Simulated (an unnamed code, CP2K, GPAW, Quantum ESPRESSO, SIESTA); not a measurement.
## One structure in several programs: WSe2, a single layer with vacuum (P1, 3 atoms in the cell)

Self-consistent single point, at a second geometry (atoms moved at random). First geometry:

```
WSe2
1.0
    3.28974     0.00000     0.00000
   -1.64487     2.84900     0.00000
    0.00000     0.00000    16.51655
W Se
1 2
Direct
  0.00000   0.00000   0.00000
  0.33333   0.66667   0.09979
  0.33333   0.66667   0.90021
```

Second geometry:
```
WSe2
1.0
    3.28974     0.00000     0.00000
   -1.64487     2.84900     0.00000
    0.00000     0.00000    16.51655
W Se
1 2
Direct
  0.01113   0.00340   0.99934
  0.34053   0.64929   0.09737
  0.31500   0.68065   0.90329
```

Shared settings, as the unnamed code writes them: kpoints.mp_grid.grid = 8 8 2; scf.occupations.method = fermi_dirac; scf.occupations.width = 0.05 eV. Potentials and cutoffs stand in the table.

```
code                                                                                                                                 model  ΔF from the first geometry (meV/atom)  pressure (GPa)  largest force (eV/Å)  gap on the mesh (eV)       cutoff
----------------  ------------------------------------------------------------------------------------------------------------------------  -------------------------------------  --------------  --------------------  --------------------  -----------
Quantum ESPRESSO                                                                       LDA (PZ), GBRV 1.5 ultrasoft (LDA) pseudopotentials                                   49.2            0.94                 1.966                 1.771        40 Ry
unnamed                                                                                                LDA (PW92), PAW files made with PBE                                   47.2            1.18                 1.911                 1.776       420 eV
GPAW                                                                         LDA (Perdew-Wang 92), GPAW PAW datasets LDA (gpaw-data 1.0.1)                                   46.0            1.08                 1.878                 1.766       600 eV
CP2K                                                  LDA (Pade form), GPW, DZVP-MOLOPT-SR-GTH basis, GTH-PADE potentials (GTH_POTENTIALS)                                   44.3            0.29                 1.825                 1.811  grid 500 Ry
SIESTA            LDA PW92, numerical atomic orbitals DZP, PseudoDojo LDA standard norm-conserving potentials (rewritten from UPF to PSML)                                   78.7            3.26                 2.801                 1.603  grid 350 Ry
```

Size of the force on each atom (eV/Å): Sizes of forces hide their directions.

```csv
code,W1,Se2,Se3
Quantum ESPRESSO,1.355,0.974,1.966
unnamed code,1.344,0.925,1.911
GPAW,1.335,0.899,1.878
CP2K,1.327,0.857,1.825
SIESTA,1.486,1.754,2.801
```

Gaps are read on the mesh, which misses the point K, where the undistorted single layer has its band edges, so they can lie above the true gaps. Pressures are averaged over the whole cell, vacuum included, and so depend on its height.

On the unnamed code's run: spin-orbit coupling is off.

The spread over the programs that give each value: ΔF from the first geometry within 34.4 meV/atom; pressure within 2.97 GPa; largest force within 0.976 eV/Å; gap on the mesh within 0.208 eV.

CP2K and SIESTA use small atom-centred bases, whose incompleteness enters pressures, forces and empty levels differently from a plane-wave cutoff. The unnamed code's pressure is given at a fixed set of plane waves, as the other plane-wave codes print theirs. The same LDA comes in different parametrisations, which differ slightly. SIESTA's ΔF (78.7 meV/atom) and forces lie too far from the other four programs' to be put down to the functional or taken as a typical basis effect. Its real-space grid, basis and rewritten potentials weren't varied here, so the cause is open, and its row is no guide to what LDA gives. In the pressure, SIESTA (by 2.17) lies more than 1 GPa from the median of the plane-wave programs. In the gap, SIESTA (by 0.168) lies more than 0.12 eV from the median of the plane-wave programs. In the force vectors, CP2K (by 0.134) and SIESTA (by 1.022) lie more than 0.08 eV/Å from the median of the plane-wave programs.

The starting cell comes from a database of computed structures (which also holds hypothetical and non-ambient phases and stackings), without a prior relaxation at this level. Its lattice was rescaled by a random factor within 2.5 % of one. For this run, on top of that: atoms moved at random.

Keys are those of the unnamed code.
